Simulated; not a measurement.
Start from Ge in the diamond structure (space group Fd-3m, No. 227; a = 5.674 Å).

Structures relaxed with r2SCAN, PAW, 500 eV (spin-orbit coupling left out).

Base:

Simulated powder pattern, Mo Kα, λ = 0.71073 Å (kinematic, ideal powder, no thermal factors, no anomalous dispersion; the 8 strongest lines at most, above 2 %, up to 2θ = 40°):

| 2θ (°) | I/Imax (%) | hkl |
|---|---|---|
| 12.45 | 100 | (111) |
| 20.41 | 83 | (220) |
| 23.98 | 52 | (311) |
| 29.01 | 15 | (400) |
| 31.68 | 22 | (331) |
| 35.73 | 29 | (422) |
| 37.98 | 16 | (511) |

Modification: a fraction x = 0.25 of the Ge sites is given to Si, ordered in a cell of 8 atoms (starting symmetry Pmma) and fully relaxed.

Starting cell:

```
CELL_PARAMETERS angstrom
      0.00000    -2.80931    -2.80931
      0.00000    -2.80931     2.80931
    -11.23724     0.00000     0.00000
ATOMIC_POSITIONS crystal
  Ge 0.00000 0.00000 0.75000
  Si 0.50000 0.50000 0.50000
  Ge 0.00000 0.00000 0.25000
  Ge 0.50000 0.50000 0.00000
  Ge 0.50000 0.00000 0.62500
  Ge 0.00000 0.50000 0.37500
  Ge 0.50000 0.00000 0.12500
  Si 0.00000 0.50000 0.87500
```

Problem. Where do the lines fall after the change?

Solution. 
Simulated powder pattern, Mo Kα, λ = 0.71073 Å (kinematic, ideal powder, no thermal factors, no anomalous dispersion; the 8 strongest lines at most, above 2 %, up to 2θ = 40°):

| 2θ (°) | I/Imax (%) | hkl |
|---|---|---|
| 12.60 | 100 | (012) |
| 20.65 | 81 | (020) |
| 24.26 | 51 | (106) |
| 29.36 | 9.6 | (220) |
| 32.07 | 21 | (126) |
| 36.17 | 19 | (134) |
| 36.18 | 9.4 | (028) |
| 38.44 | 11 | (306) |

The indices refer to each structure's own conventional cell; one index is shown for lines that coincide. The space group is now Pmma (No. 51).

These are small ordered cells, not random alloys; other orderings at the same x differ. No phonon test of stability was made.
